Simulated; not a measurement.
Base system: BiOF (space group P4/nmm, No. 129; a = 3.801 Å, c = 6.241 Å).

(Cell as relaxed with PBE.)

Levels (PAW): PBE (420 eV, no spin-orbit coupling); PBEsol (420 eV, no spin-orbit coupling).

Each level relaxes its own structure.

```tsv
base	PBE	PBEsol
volume per atom	15.02 Å³	14.34 Å³
lattice parameter a	3.801 Å	3.737 Å
band gap	3.15 eV	3.17 eV
```

One thing is altered: cell and atoms relaxed at a pressure of 30 GPa.

| quantity | PBE | PBEsol |
|---|---|---|
| shift of the gap caused by the change | +0.71 eV | ___ |
| electron mass | 0.80 mₑ along k, 0.45 mₑ across (at Z) | ___ |
| band gap | 3.87 eV | ___ |
| gap character | indirect, Z–R (55 % along) → Z | ___ |

Q: What does PBEsol give?

A: 
- shift of the gap caused by the change, PBEsol: +0.61 eV
- electron mass, PBEsol: 0.69 mₑ along k, 0.44 mₑ across (at Z)
- band gap, PBEsol: 3.78 eV
- gap character, PBEsol: indirect, Z–R (55 % along) → Z

PBE's shift of the gap caused by the change lies 0.105 eV above PBEsol's; PBE's band gap lies 0.09 eV above PBEsol's; the two agree on the gap character. Neither level is exact; PBEsol is the comparison here, not a measurement.

With Bi present, leaving out spin-orbit coupling can change the band edges. Load acts through the strain it causes; cell and atoms are relaxed under it. Masses are band curvatures over ±0.01 Å⁻¹ around the edge. Along k means along the line from Γ to the band edge. Whether these cells are dynamically stable was not tested. No other phases were tried under pressure.
